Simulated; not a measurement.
Base system: SiO₂ (space group P4_12_12, No. 92; a = 5.083 Å, c = 7.098 Å).

(Cell as relaxed with PBE.)

Levels (PAW, earlier PAW set): PBE (420 eV, scalar-relativistic without spin-orbit coupling); PBEsol (420 eV, no spin-orbit coupling).

Each level relaxes its own structure.

| base | PBE | PBEsol |
|---|---|---|
| volume per atom | 15.28 Å³ | 14.78 Å³ |
| lattice parameter a | 5.083 Å | 5.029 Å |
| band gap | 5.52 eV | 5.57 eV |

It is then changed as follows: every Si is replaced by Cr, then cell and atoms are relaxed.

```tsv
quantity	PBE	PBEsol
largest site moment	1.56 μB	[?]
c/a ratio	1.366	[?]
shortest interatomic distance	1.765 Å	[?]
```

### Question
Given the PBE results, estimate those of PBEsol.

### Answer

- largest site moment, PBEsol: 1.52 μB
- c/a ratio, PBEsol: 1.361
- shortest interatomic distance, PBEsol: 1.749 Å

PBE's c/a ratio lies 0.0055 above PBEsol's; PBE's shortest interatomic distance lies 0.016 Å above PBEsol's (0.9 %). Neither level is exact; PBEsol is the comparison here, not a measurement.

No phonon test of stability was made. As relaxed here, CrO2 is a hypothetical phase, not in the database extracts checked. No Hubbard U is applied and the magnetic state is the run's own (CrO2 ferromagnetic); small cells can't hold the antiferromagnetic order that many such compounds have, so gaps and moments can be off.
